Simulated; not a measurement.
Start from ZrS2 in the CdI2 type structure (space group P-3m1, No. 164; layered, stacked along the Cartesian z axis).

```xyz
3
Lattice="3.6348 0.0000 0.0000 -1.8174 3.1479 0.0000 0.0000 0.0000 5.7196" Properties=species:S:1:pos:R:3 pbc="T T T"
Zr     0.0000     0.0000     0.0000
S      0.0000     2.0986     1.4604
S      1.8174     1.0493     4.2592
```

Cartesian axes are those of the cell as printed.

All numbers come from DFT with PBE-D3(BJ), PAW potentials and a 420 eV plane-wave cutoff, no SOC.

Strains are applied to the cell and any free atomic positions relax.

One change was made to it. Results:

```json
[
 {"quantity": "smallest direct gap", "base": "1.41 eV", "after": "1.26 eV"},
 {"quantity": "band gap", "base": "0.66 eV", "after": "0.52 eV"},
 {"quantity": "pressure (mean of the normal stresses, compression positive)", "base": "0.00 GPa", "after": "0.67 GPa"}
]
```

Task: Which change produced these results?
(A) uniaxial strain ε_zz = −0.50 %
(B) uniaxial strain ε_zz = +2.00 %
(C) uniaxial strain ε_zz = −2.50 %

Result: C, uniaxial strain ε_zz = −2.50 %. For comparison, the band gap in the other runs: uniaxial strain ε_zz = −0.50 % gives 0.63 eV; uniaxial strain ε_zz = +2.00 % gives 0.77 eV.

Whether these cells are dynamically stable was not tested.
